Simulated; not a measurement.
```xyz
5
Lattice="5.0798 0.0000 0.0000 0.0000 5.0798 0.0000 0.0000 0.0000 5.0798" Properties=species:S:1:pos:R:3 pbc="T T T"
Tl     0.0000     0.0000     0.0000
Co     2.5399     2.5399     2.5399
Br     0.0000     2.5399     2.5399
Br     2.5399     2.5399     0.0000
Br     2.5399     0.0000     2.5399
```
Moments meant for the start (each program seeds them in its own way; μB, in the order of the atoms Tl Co Br Br Br): 0.0 3.0 0.0 0.0 0.0.

Method: PBE (plane waves, PAW; the unnamed code).

The set-up and first iterations of an unnamed-code log for TlCoBr₃ (Pm-3m, 5 atoms in the cell):

```
WARN dft: RAYON_NUM_THREADS=1 ignored (pool sized by the plan → 1); use --threads N
Pseudopotentials: kind: paw
Pseudopotential: Tl, paw, valence charge 13
Pseudopotential: Co, paw, valence charge 17
Pseudopotential: Br, paw, valence charge 7
Crystal: 5 atoms, lattice volume = 131.082 Å³
Basis set: ecut = 420 eV, 2553 PW (Γ), exchange–correlation on 72×72×72 points (8 copies of the dense FFT grid, shifted against one another)
Bands: 33, of which v1, the nominal top of the filled ones, is band 26 counted from 1 (25 counted from 0)
Symmetry: 48 space group operations
Space group: Pm-3m (ITA 221), of the structure as read, at distance tolerance 5.1e-5 Å
Magnetic group: BNS 221.92 (UNI 1594), of the structure as read, at distance tolerance 5.1e-5 Å
k-points: 10 of 125
Initial density: superposition of atomic densities (chi_scale 0.1, normalization cell, long waves kept (reshape's long-wave potential 0.02 eV rms))
Starting moments: Σ|m| = 3 μB on 1 of 5 sites
Initial wavefunctions: pseudopotential atomic-orbital guess
Eigensolver: davidson
Functional: x = pbe(κ = 0.804, μ = 0.2195149727645171), c = pbe(β = 0.06672455060314922)
SCF iter   1: F=—  HF=-24921.723648 eV  |F-HF|=—  |Δ(HF+E_count)|=         —  Δρ=1.15e-1 (↑2.49e-2 ↓1.15e-1)  dr2=1.40e1  dr2_m=4.87e0  M=1.272 μB ∫|m|=1.421 μB  β_m=0.30  ethr=3.10e-3  ⟨swp⟩=8.0  Hψ=3012  notcnv=0
Mixer restart at iter 1: flushing history
all-band conjugate gradients solve this SCF's bands
preconditioner: auto → Kerker (q_TF=auto, 2.331 Å⁻¹)
spin=Collinear: Kerker preconditioning applied to the charge; magnetization (m = ρ↑ − ρ↓) channel mixes plain (no charge-response kernel on spin).
SCF iter   2: F=—  HF=-24922.126279 eV  |F-HF|=—  |Δ(HF+E_count)|=   4.03e-1  Δρ=2.82e-2 (↑1.77e-2 ↓2.82e-2)  dr2=1.63e0  dr2_m=3.64e-1  M=2.200 μB ∫|m|=2.202 μB  β_m=0.34  ethr=3.10e-3  ⟨swp⟩=3.0  Hψ=1496  notcnv=0  defer=48
SCF iter   3: F=—  HF=-24921.980011 eV  |F-HF|=—  |Δ(HF+E_count)|=   1.46e-1  Δρ=1.91e-2 (↑1.13e-2 ↓1.91e-2)  dr2=7.36e-1  dr2_m=1.55e-1  M=2.200 μB ∫|m|=2.203 μB  β_m=0.56  ethr=3.10e-3  ⟨swp⟩=2.0  Hψ=920  notcnv=0  defer=46
SCF iter   4: F=—  HF=-24921.868459 eV  |F-HF|=—  |Δ(HF+E_count)|=   1.12e-1  Δρ=7.80e-3 (↑6.14e-3 ↓7.80e-3)  dr2=1.49e-1  dr2_m=1.77e-3  M=2.200 μB ∫|m|=2.208 μB  β_m=0.67  ethr=1.44e-3  ⟨swp⟩=3.0  Hψ=1258  notcnv=0  defer=46
   [... lines left out ...]
```

Q: Will this run converge, and how will it end?

A: The run converged, with 26 iterations in all over 3 SCF loops. Its thresholds were met; that alone does not show that basis and mesh suffice. It ends on: free energy E − TS (on the zero of these files) -24921.9261 eV; Fermi level (on the code's own zero) 6.05 eV; pressure 2.42 GPa; size of the cell's spin moment 2.78 μB. The log goes on:

```
   [... 2 lines left out ...]
   [... lines left out ...]
SCF iter  11: F=—  HF=-24921.881811 eV  |F-HF|=—  |Δ(HF+E_count)|=   2.24e-7  Δρ=8.44e-6 (↑5.06e-6 ↓8.44e-6)  dr2=1.74e-7  dr2_m=4.23e-9  M=2.200 μB ∫|m|=2.207 μB  β_m=0.99  ethr=1.80e-9  ⟨swp⟩=2.5  Hψ=1109  notcnv=0  defer=46
SCF iter  12: F=—  HF=-24921.881811 eV  |F-HF|=—  |Δ(HF+E_count)|=   3.08e-8  Δρ=3.84e-6 (↑2.67e-6 ↓3.84e-6)  dr2=4.21e-8  dr2_m=5.30e-10  M=2.200 μB ∫|m|=2.207 μB  β_m=0.90  ethr=3.41e-10  ⟨swp⟩=2.0  Hψ=925  notcnv=0  defer=46
SCF iter  13: F=-24921.881811 eV  HF=-24921.881811 eV  |F-HF|=2.09e-9  |Δ(HF+E_count)|=  9.02e-10  Δρ=1.64e-6 (↑8.21e-7 ↓1.64e-6)  dr2=8.11e-9  dr2_m=2.39e-10  M=2.200 μB ∫|m|=2.207 μB  ethr=8.25e-11  ⟨swp⟩=9.3  Hψ=2876  notcnv=0
SCF 1 converged in 13 iterations: F = -24921.881811 eV  dr2 = 8.11e-9
Crystal: 5 atoms, lattice volume = 131.082 Å³
Symmetry: 12 space group operations
k-points: 19 of 125
Initial density: read from a saved state, or passed on in memory by an earlier SCF of this step, an earlier step, the calling program or the single point that …
Starting moments: Σ|m| = 3 μB on 1 of 5 sites; this step starts from the density that it was given
Initial wavefunctions: those read from a saved state, or passed on in memory by an earlier step or the calling program
iter 1 solved again at ethr=1.58e-11 eV; its pass at ethr=1.96e-6 eV (dr2=8.08e-9 eV) is discarded
SCF iter   1: F=—  HF=-24921.881811 eV  |F-HF|=—  |Δ(HF+E_count)|=         —  Δρ=1.63e-6 (↑8.20e-7 ↓1.63e-6)  dr2=8.07e-9  dr2_m=2.38e-10  M=2.200 μB ∫|m|=2.207 μB  ethr=1.58e-11  ⟨swp⟩=1.0  Hψ=6439  notcnv=0
   [... lines left out ...]
preconditioner: auto → Kerker (q_TF=auto, 2.331 Å⁻¹)
spin=Collinear: Kerker preconditioning applied to the charge; magnetization (m = ρ↑ − ρ↓) channel mixes plain (no charge-response kernel on spin).
Crystal: 5 atoms, lattice volume = 131.082 Å³
preconditioner: auto → Resta (q_TF=auto, 2.331 Å⁻¹)
spin=Collinear: Resta preconditioning applied to the charge; magnetization (m = ρ↑ − ρ↓) channel mixes plain (no charge-response kernel on spin).
Crystal: 5 atoms, lattice volume = 131.082 Å³
preconditioner: auto → Resta (q_TF=auto, 2.331 Å⁻¹)
spin=Collinear: Resta preconditioning applied to the charge; magnetization (m = ρ↑ − ρ↓) channel mixes plain (no charge-response kernel on spin).
Crystal: 5 atoms, lattice volume = 131.082 Å³
preconditioner: auto → Resta (q_TF=auto, 2.331 Å⁻¹)
   [... lines left out ...]
Fermi energy:    6.050342 eV
--- Forces (eV/Å), atoms counted from 1 ---
  atom   1  Tl     0.00000000     0.00000000     0.00000000
   [... zero for the other atoms too ...]
--- Stress (GPa, compression-positive) ---
        2.421624      -0.084259      -0.084259
       -0.084259       2.421624      -0.084259
       -0.084259      -0.084259       2.421624
  P = ⅓ Tr σ = 2.4216 GPa (24.216 kbar)
  The stress holds the Pulay correction. Without it, at fixed plane waves, as pw.x and ABINIT print it: P = 2.3853 GPa
```

For comparison: a first run was changed to give this one (scf.occupations.width: 0.272 eV → 0.025 eV), and from it to this one the free energy goes up by 13.8 meV/atom, the pressure goes from 1.67 to 2.42 GPa and the size of the net moment goes from 0.49 to 0.56 μB/atom.

The starting cell was generated: these elements placed on a structure prototype, without a prior relaxation; it need not be a known phase or ordering of this composition. Spin-orbit coupling is off. The program's own search went on from the first solution, which had the full cubic symmetry and a moment of 2.20 μB per cell, to a lower state whose electrons break that symmetry. The run at 0.272 eV stayed in a cubic state, so the differences between the two runs mix the change of electronic state with the effect of the smearing width. The unnamed code's pressure includes its estimate of the finite-basis (Pulay) stress.

The run was DFT, PBE, plane waves, default PAW files. Main settings of its input:

- basis.ecutwfc = 420 eV
- kpoints.mp_grid.grid = 5 5 5
- kpoints.mp_grid.shift = 0.5 0.5 0.5
- hamiltonian.xc = pbe
- hamiltonian.pseudopotentials = {kind: paw} (the program's default PAW files)
- magnetization.spin_polarized = true
- scf.occupations.method = gaussian
- scf.occupations.width = 0.025 eV

Keys are those of the unnamed code.
